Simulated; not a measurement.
A structure of bcc V (1 1 0) on monoclinic HfO2 (0 1 0) (film strained to the substrate, faces as cut) off equilibrium:

```
CELL_PARAMETERS angstrom
      5.35245     0.00000    -0.00033
      0.86626     5.08831    -0.01461
      0.37185    -0.50234    24.70351
ATOMIC_POSITIONS crystal
  Hf 0.27980 0.28853 0.10268
  Hf 0.68418 0.71553 0.08551
  Hf 0.18660 0.74297 0.20797
  Hf 0.77999 0.28527 0.18933
  O  0.13921 0.08156 0.16360
  O  0.79120 0.90575 0.01861
  O  0.33257 0.94805 0.05800
  O  0.64674 0.07519 0.12914
  O  0.99460 0.43737 0.05132
  O  0.95878 0.56675 0.14869
  O  0.46067 0.56275 0.14771
  O  0.49509 0.44929 0.03842
  Hf 0.27127 0.30479 0.31189
  Hf 0.68329 0.75189 0.29492
  Hf 0.17264 0.77079 0.41712
  Hf 0.76370 0.31540 0.39910
  O  0.12048 0.10563 0.37214
  O  0.83303 0.95528 0.23666
  O  0.33058 0.95683 0.26793
  O  0.62325 0.09994 0.34087
  O  0.00569 0.47236 0.25410
  O  0.94662 0.58946 0.35552
  O  0.44747 0.58617 0.35826
  O  0.50585 0.47217 0.24984
  Hf 0.24661 0.33830 0.52305
  Hf 0.66521 0.77165 0.50313
  O  0.09543 0.12728 0.58523
  O  0.81558 0.98495 0.44649
  O  0.30680 0.98283 0.47809
  O  0.59174 0.09554 0.55678
  O  0.99141 0.49754 0.46041
  O  0.92486 0.60121 0.55989
  O  0.43796 0.59972 0.56570
  O  0.48981 0.49195 0.46017
  V  0.20356 0.40970 0.65211
  V  0.73211 0.36699 0.60954
  V  0.92808 0.89131 0.64324
  V  0.40184 0.90293 0.62535
  V  0.78037 0.66474 0.71654
  V  0.29619 0.67757 0.72227
  V  0.54647 0.16932 0.71718
  V  0.04060 0.16940 0.72345
  V  0.41288 0.94300 0.80115
  V  0.90930 0.94231 0.80004
  V  0.16514 0.44544 0.80175
  V  0.66057 0.44296 0.79945
  V  0.04292 0.22227 0.87996
  V  0.52986 0.21303 0.88349
  V  0.77979 0.70907 0.87933
  V  0.28682 0.70835 0.88403
  V  0.65960 0.48213 0.96363
  V  0.12774 0.47823 0.97713
  V  0.43423 0.95821 0.98104
  V  0.93086 0.96806 0.94944
```

These are PBE (plane waves to 420 eV, PAW) values and carry that method's errors. Spin–orbit coupling is left out; the runs are not spin-polarised. Its k-point mesh 5×5×1, Fermi–Dirac width 0.05 eV.

Problem. What forces act on the atoms (eV/Å, in the order given), and what is the pressure?

Solution. 
```csv
atom,Fx,Fy,Fz
Hf1,-0.122,0.263,0.473
Hf2,0.411,-0.080,0.908
Hf3,0.203,-0.183,0.078
Hf4,-0.186,0.231,0.204
O5,0.121,-0.102,-0.024
O6,-0.409,-0.020,-2.051
O7,0.209,-0.240,-1.599
O8,-0.153,-0.238,-0.242
O9,-0.060,0.199,-1.758
O10,-0.086,0.113,-0.279
O11,0.110,0.048,-0.091
O12,0.185,-0.084,-1.471
Hf13,-0.175,0.232,0.147
Hf14,0.187,-0.190,0.086
Hf15,0.148,-0.227,-0.197
Hf16,-0.197,0.202,-0.095
O17,-0.032,-0.101,0.003
O18,0.004,0.151,-0.096
O19,-0.042,0.089,0.002
O20,0.029,-0.147,-0.095
O21,-0.124,-0.046,-0.007
O22,0.052,0.049,-0.104
O23,0.060,0.041,0.000
O24,-0.063,-0.074,-0.057
Hf25,-0.304,-0.146,-0.892
Hf26,0.419,-0.096,-0.352
O27,-0.253,0.250,2.187
O28,-0.116,-0.010,0.075
O29,0.137,0.253,0.303
O30,-0.002,0.298,0.919
O31,-0.007,-0.144,0.401
O32,0.132,-0.236,1.191
O33,0.135,0.079,1.645
O34,-0.230,-0.060,0.191
V35,-0.821,-0.085,-1.096
V36,0.092,0.330,-0.330
V37,-0.033,0.045,-2.255
V38,0.636,-0.352,0.156
V39,0.509,-0.169,0.044
V40,-0.163,0.478,-0.190
V41,0.033,-0.128,-0.468
V42,0.078,0.021,-0.804
V43,-0.059,-0.183,-0.183
V44,0.015,0.083,0.098
V45,-0.132,-0.419,0.231
V46,-0.082,0.117,-0.049
V47,-0.049,0.377,0.087
V48,0.483,-0.107,0.475
V49,0.136,-0.013,0.541
V50,0.168,0.076,0.446
V51,-0.965,-0.307,1.722
V52,0.888,-0.415,0.178
V53,-0.195,0.531,0.156
V54,-0.521,0.040,1.840
```

Pressure: -2.97 GPa.
